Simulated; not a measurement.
## Effective masses and thermopower of KNbO$_{3}$ under load (space group P4/mmm)

Data:

```
KNbO3
1.0
    3.99511     0.00000     0.00000
    0.00000     3.99511     0.00000
    0.00000     0.00000     3.98331
K Nb O
1 1 3
Direct
  0.00000   0.00000   0.00000
  0.50000   0.50000   0.50000
  0.00000   0.50000   0.50000
  0.50000   0.00000   0.50000
  0.50000   0.50000   0.00000
```

The numbers are results of PBEsol with spin-orbit coupling, rigid bands (plane waves, PAW), not measurements. Condition of this run: biaxial stress xx = yy = -1 GPa (compression positive) (the target of the relaxation). Geometry: cell and atoms relaxed with PBEsol, then loaded as said.

The band gap is 1.48 eV. The electron conductivity mass (300 K, dilute) is 0.45 (x), 0.45 (y), 0.46 (z) mₑ and the hole conductivity mass (300 K, dilute) is 1.95 (x), 1.95 (y), 2.1 (z) mₑ. The effective density of states N_c (300 K) is 2.6e19 cm⁻³ and the effective density of states N_v (300 K) is 4.0e20 cm⁻³. The density-of-states mass, electrons is 1.02 mₑ and the density-of-states mass, holes is 6.3 mₑ. The Seebeck coefficient, n-type 1e19 cm⁻³, 300 K comes out as -349 μV/K and the best n-type power factor at 300 K for τ = 10 fs (best axis; densities from 1e16 to 1e21 cm⁻³ tried, whether or not they can be reached) is 26 μW/(cm·K²) at 3e20 cm⁻³. The Seebeck coefficient, p-type 1e19 cm⁻³, 300 K comes out as 553 μV/K.

Rigid bands; masses and Seebeck coefficients take one relaxation time τ for all states and one kind of carrier; polarons and phonon drag are left out.
